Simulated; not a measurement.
Starting geometry of a relaxation of a model of amorphous Al30O47 on bcc Mo (110), as a machine-learned potential (CHGNet) left it. It is a model cell: composition and starting density were chosen by hand.

```xyz
125
Lattice="9.4825 0.0000 0.0000 0.0000 8.9401 0.0000 0.0000 0.0000 19.0418" Properties=species:S:1:pos:R:3 pbc="T T T"
Mo     9.3897     0.1972     0.4522
Mo     1.4513     2.3270     0.5813
Mo     9.4348     4.5004     0.3642
Mo     1.5781     6.7915     0.4093
Mo     3.1554     0.0107     0.6070
Mo     4.6930     2.2853     0.4711
Mo     3.0747     4.6466     0.0509
Mo     4.8100     6.8125     0.4355
Mo     6.3227     0.0944     0.3481
Mo     7.8274     2.3606     0.4232
Mo     6.3189     4.5999     0.4846
Mo     7.8885     6.7964     0.3377
Mo     1.5320     0.0807     2.5620
Mo     9.4122     2.3443     2.5996
Mo     1.5642     4.5774     2.4752
Mo     9.4434     6.7974     2.5022
Mo     4.7262     0.0885     2.6028
Mo     3.1095     2.3633     2.5311
Mo     4.6819     4.5750     2.4725
Mo     3.1604     6.7847     2.5389
Mo     7.8582     0.0907     2.5568
Mo     6.2697     2.3329     2.5587
Mo     7.8865     4.5896     2.5304
Mo     6.3075     6.8141     2.5479
Mo     9.4704     0.0820     4.7860
Mo     1.5512     2.3124     4.8047
Mo     9.4798     4.5987     4.7245
Mo     1.5699     6.8207     4.7795
Mo     3.1191     0.0894     4.8231
Mo     4.7158     2.3516     4.8262
Mo     3.1916     4.6124     4.7402
Mo     4.6951     6.8063     4.8607
Mo     6.3096     0.1185     4.8097
Mo     7.8214     2.3767     4.7850
Mo     6.2849     4.6006     4.7789
Mo     7.8393     6.8118     4.7833
Mo     1.5281     8.9210     7.0993
Mo     9.4301     2.3639     6.8100
Mo     1.6721     4.6428     6.7988
Mo     9.3873     6.8295     6.8460
Mo     4.7484     0.0511     6.9205
Mo     3.1185     2.3742     6.8262
Mo     4.7090     4.6352     6.9422
Mo     2.9784     6.9298     7.1490
Mo     7.9030     0.2575     6.8259
Mo     6.2254     2.5560     6.9298
Mo     7.9470     4.5713     6.8951
Mo     6.2576     6.7818     7.0018
Al     6.8703     8.0564    14.0070
Al     4.9203     2.0564     9.9055
Al     0.2264     5.7977    11.0232
Al     5.3933     6.4138    10.5648
Al     1.1799     6.9015    13.8934
Al     8.9424     5.3491    15.6343
Al     0.0989     7.7306    17.0612
Al     9.2845     0.6416    13.1883
Al     3.7885     3.1943    13.2863
Al     4.2807     6.3119    13.3236
Al     2.3348     0.9219    14.7246
Al     7.4242     5.5223    13.1356
Al     7.2719     4.0731    10.5477
Al     9.4362     2.2593    15.9769
Al     0.3302     3.6680    13.2064
Al     6.0963     6.0987    16.0745
Al     3.0222     7.0560    16.2805
Al     6.5801     1.8016    12.4342
Al     3.1984     4.5838    10.7588
Al     4.3038     3.3828    16.3894
Al     8.0434     7.7488     9.1260
Al     2.0086     1.8989    11.1252
Al     4.1949     0.1308    12.3092
Al     8.8222     1.5397    10.3115
Al     6.5401     3.1452    15.1548
Al     4.9829     0.1061    15.6646
Al     0.6112     4.0138     9.0157
Al     1.4700     8.0964    10.6827
Al     1.8903     4.1654    15.7331
Al     7.4947     0.7073    17.0482
O      3.3834     1.4393    13.3775
O      7.8024     0.5282     9.4136
O      9.2383     2.2102    14.0304
O      2.0718     7.9017     8.9307
O      8.6078     4.8025     9.7006
O      6.4991     5.3498    11.5666
O      5.1618     8.6867    13.8385
O      6.4440     7.1104     9.4028
O      0.9418     4.9138    14.3094
O      1.3871     6.8274    12.0740
O      2.8375     5.2472    16.8559
O      0.5429     6.8147    15.6140
O      3.8567     4.7982    12.4359
O      5.1802     1.9142    15.8370
O      0.4069     0.6932    11.5112
O      9.2907     0.5068    16.6328
O      6.1272     3.2296     9.5557
O      7.6789     2.3303    16.2229
O      5.7505     2.9561    13.4720
O      5.3802     1.1169    11.3789
O      8.8602     4.7822    12.2138
O      1.5776     4.9623    10.2467
O      5.7241     4.3887    16.1947
O      3.4647     3.8441    14.8792
O      4.5567     7.3240    11.8613
O      6.7782     8.6489    15.6993
O      4.6087     0.9240     8.6522
O      4.2136     5.5003     9.7292
O      1.1219     8.7764    13.9888
O      2.8054     0.2841    11.1501
O      1.8483     7.6835    17.5782
O      0.8047     2.3929     9.8226
O      7.7603     6.2694    16.5998
O      2.9555     6.7209    14.4070
O      7.7738     4.4187    14.5292
O      5.9345     6.2464    14.1368
O      7.5400     0.4780    13.0561
O      1.7967     3.1233    12.4140
O      3.4653     2.8363    10.5501
O      3.5067     2.9390    17.8803
O      8.2853     7.0386    13.5519
O      4.8155     7.2110    16.4826
O      7.8377     2.5668    11.4272
O      1.7124     2.2724    15.6570
O      9.2810     7.3523    10.3160
O      3.2209     8.9048    15.8430
O      0.2343     4.0155    16.5487
```

Method: PBE, scalar-relativistic without spin-orbit coupling (plane waves to 420 eV, PAW). Sampling: a 2×2×1 Γ-centred mesh; Fermi-Dirac width 0.1 eV; no spin polarisation. The cell may change along c alone.

Neighbours within Mo-Mo 3.04 Å, Mo-Al 2.85 Å, Mo-O 2.42 Å, Al-Al 2.66 Å, Al-O 2.28 Å, O-O 1.58 Å count as bonded. Two cations that share two anions don't count as bonded, nor two that share one unless they lie closer than Mo-Mo 2.95 Å, Mo-Al 2.77 Å, Al-Al 2.59 Å.

Q: What does the relaxation do?

A: The energy falls by 36 meV/atom in 21 steps, and the largest force component goes from 1.68 to 0.018 eV/Å. The calculation finished and met its thresholds. The volume changes by -0.8 %, to 1600.6 Å³ (the energy change holds a step of up to some meV/atom where a fresh plane-wave basis is taken at the new cell). Stress components of up to 1.1 GPa stay. Mean coordination at one set of cut-offs (metal atoms count anions alone where O, N, F or Cl are present; crystal and film together): Mo 0.15 to 0.31, Al 4.33 to 4.40, O 2.91 to 3.13.

Q: Which 6 atoms move most, and how (Å, apart from the cell's own change and a common shift)?

A: 
```tsv
atom	dx	dy	dz
O116	-0.79	-0.64	0.00
O95	-0.50	0.52	0.34
O105	0.19	0.63	-0.37
O106	-0.44	0.41	-0.04
O120	-0.02	-0.18	0.54
O85	0.29	0.42	-0.21
```
